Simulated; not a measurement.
A geometry from early in the relaxation of monolayer 1T PtS2 under -4 % biaxial strain.

```xyz
3
Lattice="3.4323 0.0000 0.0000 -1.7162 2.9725 0.0000 0.0000 0.0000 21.5000" Properties=species:S:1:pos:R:3 pbc="T T T"
Pt     0.0000     0.0000    10.7500
S      0.0000     1.9817    11.9780
S      1.7162     0.9908     9.5220
```

Model: 3-atom slab, 12x12x1 mesh, Fermi-Dirac 0.025 eV, dipole correction, one frame; start symmetry kept, larger cells not searched; no spin, no spin-orbit, no U.

Task: Which of the free atoms feel forces over three tenths of the largest with PBE, and what are they?

Result: 

```json
[
 {"atom": "S2", "Fx (eV/Å)": "0.00", "Fy": "0.00", "Fz": "1.21"},
 {"atom": "S3", "Fx (eV/Å)": "0.00", "Fy": "0.00", "Fz": "-1.21"}
]
```
